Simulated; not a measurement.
## BN, response to strain

Take BN in the zinc blende structure (space group F-43m, No. 216; a = 3.6247 Å) as the base. Axes: x, y, z lie along the cube axes.

Strains are applied to the cell and any free atomic positions relax.

Computed with an electronic-structure code, PBE, PAW, cutoff 420 eV, without spin-orbit coupling.

Notes on the quantities. energy relative to the base: free energy F.

```
variant                           band gap  energy relative to the base    gap character
------------------------------  ----------  ---------------------------  ---------------
base                               4.46 eV                   0 meV/atom                –
uniaxial strain ε_zz = −2.50 %     4.04 eV                +9.2 meV/atom  indirect, Γ → M
uniaxial strain ε_zz = −1.50 %     4.21 eV                +3.3 meV/atom  indirect, Γ → M
uniaxial strain ε_zz = −1.00 %     4.29 eV                +1.5 meV/atom  indirect, Γ → M
uniaxial strain ε_zz = −0.50 %     4.38 eV                +0.4 meV/atom  indirect, Γ → M
uniaxial strain ε_zz = +0.50 %     4.41 eV                +0.4 meV/atom  indirect, Γ → X
uniaxial strain ε_zz = +1.00 %     4.36 eV                +1.4 meV/atom  indirect, Γ → X
uniaxial strain ε_zz = +1.50 %     4.31 eV                +3.2 meV/atom  indirect, Γ → X
uniaxial strain ε_zz = +2.00 %  (withheld)                   (withheld)  indirect, Γ → X
uniaxial strain ε_zz = +3.00 %     4.17 eV                 +13 meV/atom  indirect, Γ → X
```

Complete the table.


- uniaxial strain ε_zz = +2.00 %, band gap: 4.27 eV
- uniaxial strain ε_zz = +2.00 %, energy relative to the base: +5.7 meV/atom

Whether these cells are dynamically stable was not tested. Labels are those of the standard path for the cell's own space group.
